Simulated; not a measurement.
Band offset of MgO/Mg0.5Zn0.5O (001) on MgO by the potential line-up, from a (001) superlattice of 6 layers of MgO and 6 of Mg0.5Zn0.5O (both in the rock salt type), in-plane lattice that of MgO; the cell holds Mg36O48Zn12 (the alloy is one fixed pattern in a 16-atom cell, repeated, and so ordered). Offsets are the edge of Mg0.5Zn0.5O less that of MgO.

Values marked by level come from PBE (plane waves to 420 eV, PAW); HSE06 (plane waves to 420 eV, PAW). Geometries and values that name no level are of the first. No spin–orbit coupling; PBE gaps are too small against experiment. Its k-point mesh 4×4×1, Fermi–Dirac width 0.01 eV. HSE06 ran on meshes of its own (7×7×5, 3×3×4); its edges and gaps are taken over the mesh and over extra points off it, mostly where PBE has its edges.

| quantity (eV) | MgO | Mg0.5Zn0.5O |
|---|---|---|
| valence edge over the bulk's mean potential (HSE06) | 3.639 | 3.874 |
| conduction edge over the same (HSE06) | 9.813 | 7.956 |

In the superlattice the mean electrostatic potential energy in Mg0.5Zn0.5O lies +0.180 eV against that in MgO (PBE).

### Question
Work out the offsets and the type of alignment.

### Answer
Valence: 3.874 − (3.639) + (+0.180) = +0.41 eV. Conduction: 7.956 − (9.813) + (+0.180) = -1.68 eV. The junction is type I (straddling).
